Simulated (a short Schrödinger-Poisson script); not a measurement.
Structure: MOS inversion layer, ZrO2 on p-type In0.53Ga0.47As, at 300 K.

```
layer        material  thickness (nm)  Na (cm⁻³)
-----  --------------  --------------  ---------
1                ZrO2             7.4          -
2      In0.53Ga0.47As             620     4.2e17
```

The device is made up for the run: typed textbook-type constants, with dimensions and the other settings drawn at random. ZrO2: permittivity 25, conduction-band edge (eV) 1.91, gap (eV) 5.7, electron mass (mₑ) 0.3. In0.53Ga0.47As: permittivity 13.9, conduction-band edge (eV) 0, gap (eV) 0.74, Nv at 300 K (cm⁻³) 7.7e18.

Channel valleys (confinement mass, in-plane density-of-states mass, number): Γ 0.041, 0.041, 1. At the gate the conduction-band edge of layer 1 lies 2.14 eV − eVg above the Fermi level of the channel; the field vanishes at the back. Gaps are held at their typed values at every temperature. Mesh 0.03 nm at interfaces.

Solved with a short Schrödinger-Poisson script written for these runs: 1D Poisson equation in equilibrium, electrons classical, Boltzmann, parabolic valleys, classical holes, full ionisation, no traps, pinning or gate leakage.

The same stack at other levels of the model or other numerical settings:

```
run                                                                  sheet density of all electrons at Vg = 1.05 V (cm⁻²)  sheet density of all electrons at Vg = 0.45 V (cm⁻²)  capacitance at Vg = 1.05 V (μF/cm²)  centroid of the channel electrons at Vg = 1.05 V (nm)  rough cost against the base
-------------------------------------------------------------------  ----------------------------------------------------  ----------------------------------------------------  -----------------------------------  -----------------------------------------------------  ---------------------------
base                                                                                                              9.48e12                                               4.22e11                                 2.75                                                   0.50                      about 1
electrons treated as classical, Fermi-Dirac                                                                       4.04e12                                               2.01e11                                 1.32                                                   2.85                            8
electrons treated as quantum, Hartree                                                                             3.02e12                                                8.45e9                                 1.15                                                   4.52                           20
electrons treated as quantum, Hartree plus LDA exchange-correlation                                               3.15e12                                                9.31e9                                 1.17                                                   4.47                           30
mesh six times as coarse                                                                                          9.26e12                                               4.01e11                                 2.68                                                   0.59                          0.6
```

The classical rows ignore confinement, and Boltzmann statistics overrate the density once the band edge passes the Fermi level.

Above a few 1e12 electrons/cm² a light Γ valley is non-parabolic and upper valleys begin to fill, which the model leaves out.
